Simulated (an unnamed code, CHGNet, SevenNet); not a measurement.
How the lattice constant a of ZrGe2 (model structure, started from the AlB2 type, P6/mmm, No. 191, 3 atoms in the cell) moves with the method

No measured value is used here.

| level (code) | value (Å) |
|---|---|
| CHGNet 0.3.0 | 4.448 |
| SevenNet-0 | 4.401 |
| SevenNet-l3i5 | 4.429 |
| LDA (unnamed code) | 4.281 |
| PBE (unnamed code) | 4.383 |
| PBEsol (unnamed code) | 4.321 |

CHGNet 0.3.0, SevenNet-0, SevenNet-l3i5: the cell moved over 20 % in volume from its start. The unnamed code's density-functional and Hartree–Fock values are scalar-relativistic unless marked +SOC, with PAW data made under PBE.

Machine-learned potentials (CHGNet 0.3.0, SevenNet-0, SevenNet-l3i5) are trained on DFT data: a solid inside that data is no test of them.

A model structure was made by putting elements into a prototype or built by hand; it is no filed structure, need not be a known phase, and can be a saddle point held by its symmetry.

The unnamed code is a program for electronic structure.
